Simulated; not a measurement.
# What uniaxial strain ε_zz = −3.00 % does to BeTe

Start from BeTe in the zinc blende structure (space group F-43m, No. 216; a = 5.5542 Å). Axes: x, y, z lie along the cube axes.

One thing is altered: the cell is compressed by 3.00 % along z with no lateral relaxation, atoms relaxed at fixed cell.

Level of theory: LDA, no spin-orbit coupling. Γ-centred 10×10×10 mesh, Fermi–Dirac width 0.05 eV.

* **Space group**: I-4m2 (No. 119) (base F-43m (No. 216))
* **Shortest interatomic distance**: 4.500 bohr (base 4.545 bohr)
* **Energy relative to the base (free energy F)**: +6.5 meV/atom
* **Pressure (mean of the normal stresses, compression positive)**: 2.06 GPa (base 0.01 GPa)
* **Band gap**: 1.46 eV (base 1.79 eV)
* **Gap character**: indirect, Γ → M
* **Smallest direct gap**: 3.41 eV (base 3.59 eV)
* **Electron mass**: 1.2 mₑ along k, 0.25 mₑ across (at M) (base 1.3 mₑ along k, 0.24 mₑ across (at X))
* **Hole mass**: 0.21 mₑ along z, 0.30 mₑ across (at Γ)
* **Valence-band top at Γ (three highest levels, from the VBM)**: 0.00, -0.17, -0.17 eV (base 0.00, 0.00, 0.00 eV)
* **Stress (xx, yy, zz, yz, xz, xy; compression positive)**: (1.45, 1.45, 3.29, 0.00, 0.00, 0.00) GPa

Final structure:

```xyz
2
Lattice="0.0000 2.7771 2.6938 2.7771 0.0000 2.6938 2.7771 2.7771 0.0000" Properties=species:S:1:pos:R:3 pbc="T T T"
Be     0.0000     0.0000     0.0000
Te     1.3886     1.3886     1.3469
```

Cost of the whole job for the changed cell (relaxation, final SCF and bands): roughly 12 core-seconds.

With Te present, leaving out spin-orbit coupling can change the band edges. Effective masses come from finite differences of ±0.01 Å⁻¹. Along k means along the line from Γ to the band edge. Whether these cells are dynamically stable was not tested. Labels are those of the standard path for the cell's own space group.
